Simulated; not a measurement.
TlF (Pbcm, No. 57) was calculated with PBE0 (plane waves, PAW).

Settings: plane-wave cutoff 500 eV, 4×4×4 k mesh, gaussian smearing 0.02 eV, scalar-relativistic PAW data made under PBE.

Cell (relaxed with r²SCAN):

```cif
data_F4Tl4
_chemical_formula_sum 'Tl4 F4'
_space_group_name_H-M_alt 'Pbcm'
_space_group_IT_number 57
_space_group_name_Hall '-P 2c 2b'
_cell_length_a 6.22322
_cell_length_b 5.60423
_cell_length_c 5.02785
_cell_angle_alpha 90.000
_cell_angle_beta 90.000
_cell_angle_gamma 90.000
loop_
_atom_site_label
_atom_site_type_symbol
_atom_site_symmetry_multiplicity
_atom_site_Wyckoff_symbol
_atom_site_fract_x
_atom_site_fract_y
_atom_site_fract_z
_atom_site_occupancy
Tl1 Tl 4 d 0.74756 0.00827 0.25000 1
F1 F 4 d 0.13358 0.08126 0.25000 1
```

Predict the band gap.


* **band gap**: 4.70 eV (on the SCF k mesh)

Note: cell and atoms aren't relaxed at this level (pressure 1.2 GPa); the cell has widely spaced layers and the level no dispersion term, so their spacing and the moduli can rest on weak binding.

Spin–orbit coupling is not included; with these elements it can move the gap by several tenths of an eV or more.

The computed numbers hold no vibrational or temperature effects.
